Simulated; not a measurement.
```yaml
crystal:
  lattice:
    - [0.00000, 5.80862, 5.80862]
    - [5.80862, 0.00000, 5.80862]
    - [5.80862, 5.80862, 0.00000]
  atoms:
    - { symbol: Sn, position: [0.00000, 0.00000, 0.00000] }
    - { symbol: Sn, position: [0.00000, 0.00000, 0.50000] }
    - { symbol: Cd, position: [0.00000, 0.50000, 0.00000] }
    - { symbol: Sn, position: [0.00000, 0.50000, 0.50000] }
    - { symbol: Sn, position: [0.50000, 0.00000, 0.00000] }
    - { symbol: Sn, position: [0.50000, 0.00000, 0.50000] }
    - { symbol: Sn, position: [0.50000, 0.50000, 0.00000] }
    - { symbol: Sn, position: [0.50000, 0.50000, 0.50000] }
    - { symbol: S, position: [0.24497, 0.25503, 0.24497] }
    - { symbol: S, position: [0.24497, 0.25503, 0.75503] }
    - { symbol: S, position: [0.25000, 0.75000, 0.25000] }
    - { symbol: S, position: [0.24497, 0.74497, 0.75503] }
    - { symbol: S, position: [0.75503, 0.25503, 0.24497] }
    - { symbol: S, position: [0.75000, 0.25000, 0.75000] }
    - { symbol: S, position: [0.75503, 0.74497, 0.24497] }
    - { symbol: S, position: [0.75503, 0.74497, 0.75503] }
```

These are PBE (plane waves to 420 eV, PAW) values and carry that method's errors. No spin–orbit coupling. Its k-point mesh 4×4×4, Fermi–Dirac width 0.01 eV.

Question: Give the composition and order of this alloy cell, and its volume, bond lengths and gap.

Answer: A 16-atom cell of (Cd,Sn)S started in the rock salt structure, site fractions Cd 0.125, Sn 0.875, short-range order -0.14 among the nearest mixed sites of the first mixed sublattice (0 is random, a negative value favours unlike neighbours), space group Fm-3m at the end, an ordered arrangement that its symmetry holds.
* **volume per atom**: 24.50 Å³
* **S–Sn bonds (within 1.22 times the sum of covalent radii)**: 2.913 Å on average, from 2.904 to 2.963 (42)
* **Cd–S bonds (within 1.22 times the sum of covalent radii)**: 2.846 Å on average, from 2.846 to 2.846 (6)
* **PBE gap over the mesh and listed points off it**: closed or nearly so
